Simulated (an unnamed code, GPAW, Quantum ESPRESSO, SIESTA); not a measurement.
**Mo₆IrRu (P1, 8 atoms in the cell) computed with different codes at matched settings**

Self-consistent single point, at a second geometry (atoms moved at random). First geometry:

```
CELL_PARAMETERS angstrom
      5.07794     0.00000     0.00000
      0.00000     5.07794     0.00000
      0.00000     0.00000     5.07794
ATOMIC_POSITIONS crystal
  Mo 0.00000 0.50000 0.75076
  Mo 0.00000 0.50000 0.24924
  Mo 0.75076 0.00000 0.50000
  Mo 0.24924 0.00000 0.50000
  Mo 0.50000 0.75076 0.00000
  Mo 0.50000 0.24924 0.00000
  Ru 0.00000 0.00000 0.00000
  Ir 0.50000 0.50000 0.50000
```

Second geometry:
```xyz
8
Lattice="5.0779 0.0000 0.0000 0.0000 5.0779 0.0000 0.0000 0.0000 5.0779" Properties=species:S:1:pos:R:3 pbc="T T T"
Mo    -0.0200     2.5166     3.8296
Mo     0.0919     2.5247     1.3171
Mo     3.8483    -0.0456     2.4415
Mo     1.2631     0.0329     2.5116
Mo     2.5385     3.8749     0.0365
Mo     2.5010     1.3140    -0.0224
Ru    -0.0266    -0.0492     0.0375
Ir     2.4987     2.5267     2.5435
```

Shared settings, as the unnamed code writes them: kpoints.mp_grid.grid = 5 5 5; scf.occupations.method = gaussian; scf.occupations.width = 0.272 eV. Potentials and cutoffs stand in the table.

```
code                                                                                                                                 model  ΔF from the first geometry (meV/atom)  pressure (GPa)  largest force (eV/Å)       cutoff
----------------  ------------------------------------------------------------------------------------------------------------------------  -------------------------------------  --------------  --------------------  -----------
GPAW                                                                         LDA (Perdew-Wang 92), GPAW PAW datasets LDA (gpaw-data 1.0.1)                                   16.1          -25.07                 0.738       600 eV
SIESTA            LDA PW92, numerical atomic orbitals DZP, PseudoDojo LDA standard norm-conserving potentials (rewritten from UPF to PSML)                                   19.8          -22.62                 0.936  grid 300 Ry
unnamed                                                                                                LDA (PW92), PAW files made with PBE                                   16.6          -24.31                 0.769      default
Quantum ESPRESSO                                                                       LDA (PZ), GBRV 1.5 ultrasoft (LDA) pseudopotentials                                   16.7          -24.60                 0.779        40 Ry
```

Size of the force on each atom (eV/Å): Sizes of forces hide their directions.

```tsv
code	Mo1	Mo2	Mo3	Mo4	Mo5	Mo6	Ru7	Ir8
GPAW	0.275	0.738	0.647	0.477	0.490	0.377	0.426	0.501
SIESTA	0.382	0.936	0.854	0.617	0.579	0.397	0.590	0.661
unnamed code	0.286	0.769	0.667	0.494	0.500	0.389	0.447	0.525
Quantum ESPRESSO	0.294	0.779	0.666	0.494	0.498	0.390	0.448	0.529
```

On the unnamed code's run: spin-orbit coupling is off. Spin polarisation is off.

The spread over the programs that give each value: ΔF from the first geometry within 3.7 meV/atom; pressure within 2.45 GPa; largest force within 0.198 eV/Å.

SIESTA uses small atom-centred bases, whose incompleteness enters pressures, forces and empty levels differently from a plane-wave cutoff. The unnamed code's pressure is given at a fixed set of plane waves, as the other plane-wave codes print theirs; with its correction for the finite basis it is -24.28 GPa. The same LDA comes in different parametrisations, which differ slightly. In the pressure, SIESTA (by 1.98) lies more than 1 GPa from the median of the plane-wave programs. In the force vectors, SIESTA (by 0.206) lies more than 0.08 eV/Å from the median of the plane-wave programs.

The starting cell comes from a database of computed structures (which also holds hypothetical and non-ambient phases and stackings), without a prior relaxation at this level. Its lattice was rescaled by a random factor within 2.5 % of one. For this run, on top of that: atoms moved at random.

Keys are those of the unnamed code.
